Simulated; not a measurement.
By PBEsol, the system below comes out a metal.

Open channels of Co (P6_3/mmc, hcp (Mg type), 2 atoms a cell, 10.6 Å³ an atom, -6 GPa at this level) against energy

Level of theory: PBEsol (plane waves, PAW).

Direction: normal of (100); mesh across the current 38×24; rigid bands, no spin-orbit coupling. The ferromagnetic order is imposed.

```tsv
E − E_F (eV)	G/A (10¹⁵ S/m²)
-1.4	1.6
-1.2	1.8
-1.0	1.9
-0.8	2.0
-0.6	2.2
-0.4	1.1
-0.2	1.0
0.0	1.1
0.2	1.1
0.4	1.2
0.6	1.2
0.8	1.4
1.0	[?]
1.2	1.8
1.4	1.2
```

Problem. Complete the blanks.

Solution. 
- 1.0, G/A (10¹⁵ S/m²): 1.5
